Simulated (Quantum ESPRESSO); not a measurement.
**Sensitivity of a calculation on B3Bi2O9 (P6_3/m, 28 atoms in the cell) to its settings**

```
Bi2(BO3)3
1.0
    6.29732     0.00000     0.00000
   -3.14866     5.45364     0.00000
    0.00000     0.00000     9.26351
B Bi O
6 4 18
Direct
  0.77163   0.76577   0.25000
  0.22837   0.23423   0.75000
  0.00586   0.77163   0.75000
  0.99414   0.22837   0.25000
  0.23423   0.00586   0.25000
  0.76577   0.99414   0.75000
  0.66667   0.33333   0.50834
  0.33333   0.66667   0.49166
  0.33333   0.66667   0.00834
  0.66667   0.33333   0.99166
  0.78181   0.76889   0.75000
  0.21819   0.23111   0.25000
  0.01292   0.78181   0.25000
  0.98708   0.21819   0.75000
  0.23111   0.01292   0.75000
  0.76889   0.98708   0.25000
  0.63608   0.62989   0.38528
  0.36392   0.37011   0.61472
  0.00619   0.63608   0.88528
  0.99381   0.36392   0.11472
  0.37011   0.00619   0.38528
  0.62989   0.99381   0.61472
  0.36392   0.37011   0.88528
  0.63608   0.62989   0.11472
  0.99381   0.36392   0.38528
  0.00619   0.63608   0.61472
  0.62989   0.99381   0.88528
  0.37011   0.00619   0.11472
```

Base run A: LDA (PW92), PseudoDojo standard norm-conserving (LDA) pseudopotentials run with Quantum ESPRESSO, self-consistent single point.

Its settings: ecutwfc = 85 Ry; occupations = smearing; smearing = mp; degauss = 0.0036749 Ry; potentials = {B: B.upf, Bi: Bi.upf, O: O.upf}; K_POINTS = automatic 4 4 2 0 0 0; conv_thr = 1e-10 Ry.

The starting cell comes from a database of computed structures (which also holds hypothetical and non-ambient phases and stackings), without a prior relaxation at this level. In the base run, with a pressure of about -10 GPa the cell is away from its equilibrium volume at this level. In the base run, forces exceed 1 eV/Å. The run gives no clean gap (levels at the Fermi energy touch, overlap or are partly filled at this smearing), which alone does not show that the compound is a metal. Without a gap this mesh is coarse (it stands for a supercell whose shortest vector is 19 Å).

ΔF is the free energy per atom less that of run A. 

| run | change | ΔF (meV/atom) | pressure (GPa) | largest force (eV/Å) | k-points |
|---|---|---|---|---|---|
| A | base | 0.00 | -9.67 | 1.475 | 8 |
| B | degauss: 0.0036749 Ry → 0.0147 Ry | 0.08 | -9.52 | 1.469 | 8 |
| C | conv_thr: 1e-10 Ry → 7.3e-05 Ry | 0.00 | -9.78 | 1.480 | 8 |
| D | K_POINTS: automatic 4 4 2 0 0 0 → automatic 2 2 1 0 0 0 | 18.0 | -10.02 | 1.416 | 2 |
| E | nbnd: default → 95 | 0.00 | -9.67 | 1.475 | 8 |
| F | ecutwfc: 85 Ry → 42 Ry | 1494.0 | -91.82 | 1.568 | 8 |
| G | ecutrho: default → 255 Ry | -0.02 | -9.67 | 1.475 | 8 |
| H | diagonalization: default → rmm-davidson | 0.00 | -9.67 | 1.475 | 8 |

Run B against A: The free energy is nearly the same (within 1 meV/atom), the pressure goes from -9.67 to -9.52 GPa and the largest force hardly changes (1.475 to 1.469 eV/Å).

Run H against A: The free energy hardly moves (within 1 meV/atom), the pressure stays at -9.67 GPa and the largest force stays at 1.475 eV/Å.
